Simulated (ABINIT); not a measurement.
Checking a run of ABINIT on CaAu5 (F-43m, 6 atoms in the cell). The aim is a self-consistent single point with DFT, LDA (PW92), plane waves, norm-conserving pseudopotentials (PseudoDojo nc-sr-04 LDA standard).

Cell that was meant: a = 5.4780 Å, b = 5.4780 Å, c = 5.4780 Å, α = 60.00°, β = 60.00°, γ = 60.00°.

Part of the input:

```
         9.1498176797    5.4898906078    5.4898906078
         5.4898906078    5.4898906078    9.1498176797
         5.4898906078    9.1498176797    5.4898906078
ecut 5.7 Ha
ixc 7
occopt 7
tsmear 0.136 eV
```

Output, abridged:

```
 Symmetries : space group F-4 3 m (#216); Bravais cF (face-center cubic)

 -outvars: echo values of preprocessed input variables --------
   [... lines left out ...]

 getcut: wavevector=  0.0000  0.0000  0.0000  ngfft=  24  24  24
         ecut(hartree)=      5.700   => boxcut(ratio)=   2.15720

12 -1012 3 -1 1324                            pspcod,pspxc,lmax,lloc,mmax
     nproj     2     2     2     1

12 -1012 2 -1 1724                            pspcod,pspxc,lmax,lloc,mmax
     nproj     2     2     2     0

   1.82473408E+04                                ecore*ucvol(ha*bohr**3)

_setup2: Arith. and geom. avg. npw (full set) are     510.109     510.072
--- !BeginCycle
solver: {iscf: 7, nstep: 50, nline: 4, wfoptalg: 0, }
tolerances: {tolvrs: 1.00E-11, }
...

     iter   Etot(hartree)      deltaE(h)  residm     vres2
 ETOT  1  -726.61226433076    -7.266E+02 3.070E-02 6.179E+03
 ETOT  2  -736.43115558395    -9.819E+00 7.634E-03 6.311E+02
 ETOT  3  -737.13888200361    -7.077E-01 4.140E-03 4.971E+01
 ETOT  4  -737.17533249819    -3.645E-02 1.064E-02 1.720E+00
 ETOT  5  -737.17630027396    -9.678E-04 4.167E-03 5.496E-02
   [... 3 lines left out ...]
 ETOT  9  -737.17635083351    -8.266E-09 3.076E-05 3.661E-07
 ETOT 10  -737.17635083384    -3.361E-10 1.520E-05 1.505E-09
 ETOT 11  -737.17635083384     6.821E-13 1.774E-05 3.314E-11
 ETOT 12  -737.17635083385    -4.434E-12 8.493E-06 7.169E-14
 At SCF step   12       vres2   =  7.17E-14 < tolvrs=  1.00E-11 =>converged.

 Cartesian components of stress tensor (hartree/bohr^3)
  sigma(1 1)=  7.35328846E-02  sigma(3 2)=  0.00000000E+00
  sigma(2 2)=  7.35328846E-02  sigma(3 1)=  0.00000000E+00
  sigma(3 3)=  7.35328846E-02  sigma(2 1)=  0.00000000E+00

 ----iterations are completed or convergence reached----

 reduced coordinates (array xred) for    6 atoms
       0.250000000000      0.250000000000      0.250000000000
       0.000000000000      0.000000000000      0.000000000000
       0.624999999455      0.624999999455      0.624999999455
       0.125000001636      0.624999999455      0.624999999455
       0.624999999455      0.624999999455      0.125000001636
   [... lines left out ...]
 Fermi (or HOMO) energy (hartree) =   0.48454   Average Vxc (hartree)=  -0.48611
total_energy        : -7.37176350833847E+02
   [... lines left out ...]
total_energy_eV     : -2.00595886550538E+04
band_energy         : -9.08694542346142E+01
...

-Cartesian components of stress tensor (GPa)         [Pressure= -2.1634E+03 GPa]
- sigma(1 1)=  2.16341179E+03  sigma(3 2)=  0.00000000E+00
- sigma(2 2)=  2.16341179E+03  sigma(3 1)=  0.00000000E+00
- sigma(3 3)=  2.16341179E+03  sigma(2 1)=  0.00000000E+00

 Calculation completed.
```

Task: Is this run sound? If not, what is wrong?

Result: The run is not sound. The fault is a basis or grid far too coarse for these potentials. The error of an incomplete plane-wave basis or grid does not cancel at such settings. To fix it, restore the cutoff that the potentials need and check convergence. The run converged in 12 iterations without an error; against the sound input the free energy goes up by 178 eV/atom, the pressure goes from -5.49 to -2163 GPa and the largest force goes from 0.091 to 0.311 eV/Å.

An input that runs soundly differs in these lines (not the only fix; some lines may just follow from the change or write a value another way):
```diff
-ecut 5.7 Ha
+ecut 38 Ha
```

With that input, the run converged in 12 iterations: free energy E − TS -21130.37 eV; Fermi level (on the code's own zero) 10.86 eV; pressure -5.49 GPa; largest force (vector length) 0.091 eV/Å (DFT, LDA (PW92), plane waves, norm-conserving pseudopotentials (PseudoDojo nc-sr-04 LDA standard)).

On the sound input: the starting cell comes from a database of published, mostly measured structures (it also holds non-ambient and calculated ones), without a prior relaxation at this level. With a pressure of about -5 GPa the cell is away from its equilibrium volume at this level.
